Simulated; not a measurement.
Consider LiNbO$_{2}$ (space group P6_3/mmc, No. 194; a = 2.892 Å, c = 10.393 Å).

Perturbation: hydrostatic tension (pressure −1 GPa).

Levels (PAW): PBEsol (420 eV, no spin-orbit coupling); PBEsol+SOC (420 eV, noncollinear with spin-orbit coupling).

The geometry is relaxed with PBEsol.

| Item | Result |
|---|---|
| PBEsol pressure | -1.00 GPa |
| PBEsol lowest conduction level above the VBM at special points | Γ 1.66 eV; A 1.70 eV; K 2.11 eV; H 2.12 eV |
| PBEsol gap character | direct at Γ |

With PBEsol+SOC at the same geometry, the pressure remains -1.00 GPa; the lowest conduction level above the VBM at special points becomes Γ 1.61 eV; A 1.65 eV; K 2.11 eV; H 2.11 eV (PBEsol: Γ 1.66 eV; A 1.70 eV; K 2.11 eV; H 2.12 eV); the gap character is still direct at Γ.

Single points use the geometry relaxed with PBEsol. Differences between runs with and without spin-orbit coupling are approximate. Load acts through the strain it causes; cell and atoms are relaxed under it. No phonon test of stability was made.
